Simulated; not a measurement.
Layer couplings of MgTe

Some of 15 computed stackings. The model is E = E0 − Σ J_n ⟨s_i s_(i+n)⟩ a layer, n up to 3.

Methods: PBE (plane waves to 420 eV, PAW); HSE06 (plane waves to 420 eV, PAW). Geometries and values that name no level are of the first. Scalar-relativistic, without spin–orbit coupling; with elements this heavy it can move edges by tenths of an eV. HSE06 ran on meshes of its own (6×6×2, 6×6×1, 6×6×3); its edges and gaps are taken over the mesh and over extra points off it, mostly where PBE has its edges.

```
Hägg sequence  E − E(3C) (meV a layer)
-------------  -----------------------
--+-++-+                          -1.6
--++                              -1.1
--+-++                            -1.4
---+++                            -0.7
-------+                          -0.5
---+-+++                          -1.1
---++                             -0.9
----++++                          -0.6
-+                                -2.1
```

**Question.** Fit the couplings to all stackings.

**Answer.** J1 = -1.1, J2 = 0.0, J3 = 0.0 meV, rms error 0.0 meV a layer.
